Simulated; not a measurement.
Fluorite HgF₂, treated with B3LYP (VWN-RPA form) (plane waves, PAW).

Settings: plane-wave cutoff 460 eV, 8×8×8 k mesh, Fermi–Dirac smearing 0.01 eV, scalar-relativistic PAW data made under PBE.

Cell (measured lattice):

Space group Fm-3m (No. 225); a = 5.540 Å, b = 5.540 Å, c = 5.540 Å, α = 90.00°, β = 90.00°, γ = 90.00°

```
atom  site  symmetry       x       y       z
----  ----  --------  ------  ------  ------
Hg      4a      m-3m  0.0000  0.0000  0.0000
F       8c      -43m  0.2500  0.2500  0.2500
```
(The calculation used a cell of 3 atoms; values per cell refer to that cell.)

Problem. Estimate the band gap that the calculation returns.

Solution. 
- band gap: 3.08 eV (on the SCF k mesh)

Note: cell and atoms aren't relaxed at this level (pressure 4.5 GPa).

Spin–orbit coupling is not included.

Computing time: very roughly 70 core-seconds.
